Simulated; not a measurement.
**How far PBE and PBEsol part for GaN, Ga → B**

Base system: GaN in the zinc blende structure (space group F-43m, No. 216; a = 4.5488 Å).

(Cell as relaxed with PBE.)

Levels (PAW, earlier PAW set): PBE (420 eV, spin-orbit coupling left out); PBEsol (420 eV, without spin-orbit coupling).

Each level relaxes its own structure.

```csv
base,PBE,PBEsol
volume per atom,11.77 Å³,11.38 Å³
lattice parameter a,4.549 Å,4.498 Å
band gap,1.54 eV,1.70 eV
```

One thing is altered: B takes the place of Ga on all its sites; the structure is relaxed again.

```tsv
quantity	PBE	PBEsol
shift of the gap caused by the change	+2.92 eV	…
lattice parameter a	3.624 Å	…
band gap	4.46 eV	…
electron mass	0.91 mₑ along k, 0.30 mₑ across (at X)	…
```

Q: Predict the PBEsol column.

A: 
- shift of the gap caused by the change, PBEsol: +2.59 eV
- lattice parameter a, PBEsol: 3.605 Å
- band gap, PBEsol: 4.29 eV
- electron mass, PBEsol: 0.89 mₑ along k, 0.29 mₑ across (at X)

PBE's shift of the gap caused by the change lies 0.33 eV above PBEsol's; PBE's lattice parameter a lies 0.019 Å above PBEsol's (0.5 %); PBE's band gap lies 0.165 eV above PBEsol's. Neither level is exact; PBEsol is the comparison here, not a measurement.

Masses are band curvatures over ±0.01 Å⁻¹ around the edge. Along k means along the line from Γ to the band edge. No phonon test of stability was made. This is not the structure that GaN has at room temperature and ambient pressure.
